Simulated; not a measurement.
## BaF2 (model structure, started from the HfO2 type, Fm-3m, No. 225, 12 atoms in the cell): smallest direct gap on the k points sampled by level of theory

No measured value is used here.

Unless a cell is named, each level is at its own relaxed cell (PBEsol 19.27, r²SCAN+rVV10 19.51 Å³/atom).

Task: Put these levels in order of the smallest direct gap on the k points sampled that they give for BaF2 (model structure, started from the HfO2 type, Fm-3m, No. 225, 12 atoms in the cell), smallest first: HSE06, PBEsol, r²SCAN+rVV10.

Result: PBEsol (6.95 eV), r²SCAN+rVV10 (7.41 eV), HSE06 (9.02 eV)

These direct gaps are those of the 12-atom conventional cell. The lattice is face-centred, so the X points of the primitive cell fold onto Γ here, and a gap that is direct in this cell can be indirect (X to Γ) in the primitive one. At these levels the smallest gap is indirect and lower: HSE06 8.89, r²SCAN+rVV10 7.30, PBEsol 6.83 eV. Computed values are for a static lattice. Levels without +SOC have no spin–orbit coupling; where heavier elements are present it shifts gaps, mostly down, and can invert bands.  Values are at the level's own relaxed cell; HSE06 at the PBEsol cell. Cutoffs and k meshes differ between the levels. The program's density-functional and Hartree–Fock values are scalar-relativistic unless marked +SOC, with PAW data made under PBE.

A model structure was made by putting elements into a prototype or built by hand; here it ended with the formula and space group of a phase in our tables.
